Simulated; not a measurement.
The starting structures come from a database of crystals and need not be the phases stable at ambient conditions.

 Where the default PAW files enter, the runs use the earlier of the program's two default sets.

By LDA and PBEsol, the system below comes out a metal.

Data:

```xyz
2
Lattice="3.0994 0.0000 0.0000 0.0000 3.9064 0.0000 0.0000 1.9532 1.9387" Properties=species:S:1:pos:R:3 pbc="T T T"
Al     0.0000     0.0000     0.0000
Ni     1.5497     3.9064     1.9387
```

Space group of this cell: Cmmm. The cell is taken as given.

The current runs along the normal of the first two printed vectors. All runs by the program, plane waves and PAW, without spin-orbit coupling; the base is PBEsol. G/A is the ballistic conductance of the perfect crystal per area, from channels counted on a 30×24 mesh across the current, so differences in the last printed digit can be sampling noise.

```tsv
run	mean pressure (GPa)	G/A, both spins (10¹⁵ S/m²)
base	0.3	1.02
all lengths scaled by 0.98	12.3	1.07
all lengths scaled by 1.02	-8.7	1.00
lda in place of pbesol	-5.1	1.03
lengths across the current scaled by 0.98, ions clamped	7.9	___
lengths across the current scaled by 1.02, ions clamped	-5.8	1.00
lengths along the current scaled by 0.97, ions clamped	6.3	1.04
lengths along the current scaled by 1.03, ions clamped	-4.5	1.01
```

Question: Fill in the missing entry.

Answer: 
- lengths across the current scaled by 0.98, ions clamped, G/A, both spins (10¹⁵ S/m²): 1.05
